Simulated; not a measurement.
System: rock-salt LuN. Method: r²SCAN-D4 (PAW).

Settings: plane-wave cutoff 560 eV, 20×20×20 k mesh, Fermi–Dirac smearing 0.05 eV, scalar-relativistic PAW data made under PBE.

Computed at the level's own relaxed cell.

**Question.** Estimate the Γ–Γ gap, band gap, lattice constant a and equilibrium volume per atom that the calculation returns.

**Answer.** 
- Γ–Γ gap = 3.55 eV
- band gap = 0.17 eV (on the SCF k mesh)
- lattice constant a = 4.724 Å
- equilibrium volume per atom = 13.18 Å³/atom

Spin–orbit coupling is not included; it can close the smallest gap of 0.17 eV.
